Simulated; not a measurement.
```
CELL_PARAMETERS angstrom
      0.00000     3.05544     3.05544
      3.05544     0.00000     3.05544
      3.05544     3.05544     0.00000
ATOMIC_POSITIONS crystal
  Ga 0.00000 0.00000 0.00000
  Sb 0.75000 0.75000 0.75000
```

Question: The LDA or GGA of the relaxation leaves this crystal with little or no gap. Does r2SCAN open one on the same cell?

Answer: Yes, about 0.49 eV on the k mesh, so it isn't safe to treat it as a metal; spin-orbit coupling would narrow this gap noticeably, since it pushes up the antimony-derived top of the valence band, but wouldn't close it.

Spin-orbit coupling is left out.
